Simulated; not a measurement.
Results of r²SCAN (PAW) for AlB2-type ZrB2.

Numerical settings: plane-wave cutoff 600 eV, 24×24×18 k mesh (along the axes of the cell as run), Fermi–Dirac smearing of 0.086 eV (width chosen automatically by the program), scalar-relativistic PAW data made under PBE.

Computed at the level's own relaxed cell.

Hill averages of the elastic tensor: K = 242.8 GPa, G = 238.8 GPa. Volume 10.284 Å³/atom, mean atomic mass 37.615 u.

Task: Work out the density, the sound velocities of a polycrystal and the elastic Debye temperature, and Pugh's ratio at this level.

Result: ρ = 1.66054 × 37.615/10.284 = 6.074 g/cm³. v_l = √[(K + 4G/3)/ρ] = 9.612 km/s and v_t = √(G/ρ) = 6.270 km/s. The mean follows from 3/v_m³ = 1/v_l³ + 2/v_t³: v_m = 6.873 km/s. Θ_D = (ħ/k_B) v_m (6π²/V)^(1/3) = 76.38 K Å s/km × 6.873 × 1.7924 Å⁻¹ = 941 K, counting all atoms of the cell. K/G = 1.02, to be set beside Pugh's rough bound of 1.75 between brittle and ductile metals.
